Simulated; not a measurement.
This concerns the reaction energy. Reaction: Sr(BC)3 (Pm-3n) + K (bcc) → Sr (fcc) + K(BC)3 (Pm-3n). The sign is products less reactants.

Sr (fcc, Fm-3m), 1 atom in the cell, k-point mesh 18×18×18 on the run's own vectors. Conventional cell: a = 6.0386 Å, b = 6.0386 Å, c = 6.0386 Å, α = 90.00°, β = 90.00°, γ = 90.00°.

K(BC)3 (Pm-3n), 14 atoms in the cell; this is a structure built by hand that this text hasn't matched to a measured one, k-point mesh 8×8×8 on the run's own vectors.
```
KB3C3
1.0
    4.84731     0.00000     0.00000
    0.00000     4.84731     0.00000
    0.00000     0.00000     4.84731
K B C
2 6 6
Direct
  0.00000   0.00000   0.00000
  0.50000   0.50000   0.50000
  0.25000   0.50000   0.00000
  0.75000   0.50000   0.00000
  0.00000   0.25000   0.50000
  0.00000   0.75000   0.50000
  0.50000   0.00000   0.25000
  0.50000   0.00000   0.75000
  0.25000   0.00000   0.50000
  0.75000   0.00000   0.50000
  0.50000   0.25000   0.00000
  0.50000   0.75000   0.00000
  0.00000   0.50000   0.25000
  0.00000   0.50000   0.75000
```

Sr(BC)3 (Pm-3n), 14 atoms in the cell; this is a structure built by hand that this text hasn't matched to a measured one, k-point mesh 8×8×8 on the run's own vectors.
```
SrB3C3
1.0
    4.87936     0.00000     0.00000
    0.00000     4.87936     0.00000
    0.00000     0.00000     4.87936
Sr B C
2 6 6
Direct
  0.00000   0.00000   0.00000
  0.50000   0.50000   0.50000
  0.25000   0.50000   0.00000
  0.75000   0.50000   0.00000
  0.00000   0.25000   0.50000
  0.00000   0.75000   0.50000
  0.50000   0.00000   0.25000
  0.50000   0.00000   0.75000
  0.25000   0.00000   0.50000
  0.75000   0.00000   0.50000
  0.50000   0.25000   0.00000
  0.50000   0.75000   0.00000
  0.00000   0.50000   0.25000
  0.00000   0.50000   0.75000
```

K (bcc, Im-3m), 1 atom in the cell, k-point mesh 16×16×16 on the run's own vectors. Conventional cell: a = b = c = 5.2793 Å, α = β = γ = 90.00°.

Plane-wave PAW calculations with the program, its default PAW set, cutoff 500 eV. The structures are at rest with PBE; other levels are single points on them. Neutral cells; Fermi-Dirac smearing of at most 0.10 eV in the solids, energies taken to zero width. The lattices are those relaxed with PBE, so at other levels the solids can be strained. A dispersion term (D3(BJ), or D4 for r2SCAN) was computed beside these levels and is taken off wherever the name lacks it. Static lattices, no vibrational contributions. No structure search was made; lower ones may exist.

**Question.** Give the value at the level r2SCAN.

**Answer.** 3.00 eV, for Sr(BC)3 (Pm-3n) + K (bcc) → Sr (fcc) + K(BC)3 (Pm-3n).
